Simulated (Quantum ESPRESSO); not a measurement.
Input and output of a self-consistent single point for SiC (P6_3mc, 12 atoms in the cell) (Quantum ESPRESSO).

Computed with PBE, GBRV 1.5 ultrasoft (PBE) pseudopotentials (plane waves; Quantum ESPRESSO 7.5).

```yaml
crystal:
  lattice:
    - [3.10677, 0.00000, 0.00000]
    - [-1.55339, 2.69054, 0.00000]
    - [0.00000, 0.00000, 15.24604]
  atoms:
    - { symbol: Si, position: [0.33333, 0.66667, 0.83299] }
    - { symbol: Si, position: [0.66667, 0.33333, 0.33299] }
    - { symbol: Si, position: [0.66667, 0.33333, 0.66650] }
    - { symbol: Si, position: [0.33333, 0.66667, 0.16650] }
    - { symbol: Si, position: [0.00000, 0.00000, 0.49973] }
    - { symbol: Si, position: [0.00000, 0.00000, 0.99973] }
    - { symbol: C, position: [0.00000, 0.00000, 0.87437] }
    - { symbol: C, position: [0.00000, 0.00000, 0.37437] }
    - { symbol: C, position: [0.33333, 0.66667, 0.70800] }
    - { symbol: C, position: [0.66667, 0.33333, 0.20800] }
    - { symbol: C, position: [0.66667, 0.33333, 0.54152] }
    - { symbol: C, position: [0.33333, 0.66667, 0.04152] }
```

Reference input (self-consistent single point, DFT, PBE, plane waves, GBRV 1.5 ultrasoft (PBE) pseudopotentials): ecutwfc = 40 Ry; ecutrho = 200 Ry; occupations = fixed; potentials = {Si: si_pbe_v1.uspp.F.UPF, C: c_pbe_v1.2.uspp.F.UPF}; K_POINTS = automatic 8 8 2 0 0 0; nbnd = 30; conv_thr = 1e-11 Ry. This run's input differs from it in these lines:

```diff
@@ -14,4 +14,4 @@
    ntyp = 2
-   ecutwfc = 40
-   ecutrho = 200
+   ecutwfc = 70
+   ecutrho = 350
    occupations = 'fixed'
```

Output (repeated stretches shortened):

```
     Self-consistent Calculation

     iteration #  1     ecut=    70.00 Ry     beta= 0.70

     total energy              =    -125.80640578 Ry
     estimated scf accuracy    <       2.52682136 Ry

     iteration #  2     ecut=    70.00 Ry     beta= 0.70

     total energy              =    -126.59083915 Ry
     estimated scf accuracy    <       0.83766834 Ry

     iteration #  3     ecut=    70.00 Ry     beta= 0.70

     total energy              =    -126.69695060 Ry
     estimated scf accuracy    <       0.01712656 Ry

   [... 9 blocks of this kind left out ...]

     iteration # 13     ecut=    70.00 Ry     beta= 0.70

     total energy              =    -126.70570881 Ry
     estimated scf accuracy    <          2.8E-11 Ry

     iteration # 14     ecut=    70.00 Ry     beta= 0.70
     End of self-consistent calculation

     highest occupied, lowest unoccupied level (ev):     9.1779   11.2201

!    total energy              =    -126.70570881 Ry
     estimated scf accuracy    <          5.4E-12 Ry

     convergence has been achieved in  14 iterations

     Forces acting on atoms (cartesian axes, Ry/au):

     atom    1 type  1   force =     0.00000000   -0.00000000   -0.00000625
     atom    2 type  1   force =    -0.00000000    0.00000000   -0.00000625
     atom    3 type  1   force =     0.00000000    0.00000000    0.00005043
     atom    4 type  1   force =     0.00000000    0.00000000    0.00005043
     atom    5 type  1   force =     0.00000000    0.00000000    0.00004021
     atom    6 type  1   force =    -0.00000000    0.00000000    0.00004021
   [... lines left out ...]

     Total force =     0.000132     Total SCF correction =     0.000005

          total   stress  (Ry/bohr**3)                   (kbar)     P=      -26.04
  -0.00017582   0.00000000   0.00000000          -25.86        0.00        0.00
   0.00000000  -0.00017582   0.00000000            0.00      -25.86        0.00
   0.00000000   0.00000000  -0.00017946            0.00        0.00      -26.40

   JOB DONE.
```

The run converged in 14 iterations. Against the reference run the free energy drops by 3.2 meV/atom, the pressure hardly changes (-2.66 to -2.60 GPa), the largest force moves little (0.001 to 0.002 eV/Å) and the gap on the mesh hardly changes (2.041 to 2.042 eV).

The starting cell comes from a database of computed structures (which also holds hypothetical and non-ambient phases and stackings), without a prior relaxation at this level. Its lattice was rescaled by a random factor within 2.5 % of one.

Cost on one core of a shared machine: roughly 4 min.
